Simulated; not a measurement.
# Ru, response to strain

The parent structure is Ru in the hcp (Mg type) structure (space group P6_3/mmc, No. 194; a = 2.6915 Å, c = 4.2492 Å; relaxed with 0.1 eV smearing). Axes: x lies along a and z along c of the hexagonal cell.

Strains are applied to the cell and any free atomic positions relax; under stress the whole cell relaxes.

All numbers come from an electronic-structure code, PBEsol, PAW, cutoff 420 eV, no spin-orbit coupling, earlier PAW set.

Candidates:
(a) uniaxial strain ε_yy = −1.04 %
(b) uniaxial strain ε_zz = +3.77 %
(c) uniaxial stress, 2 GPa tension along z

Notes on the quantities. energy relative to the base: free energy F.

Problem. Order them by energy relative to the base, highest first.

Solution. (b) uniaxial strain ε_zz = +3.77 % (+38 meV/atom), (a) uniaxial strain ε_yy = −1.04 % (+2.9 meV/atom), (c) uniaxial stress, 2 GPa tension along z (+0.3 meV/atom)

Stability under load was not tested beyond the relaxation. The final runs are not spin-polarised.
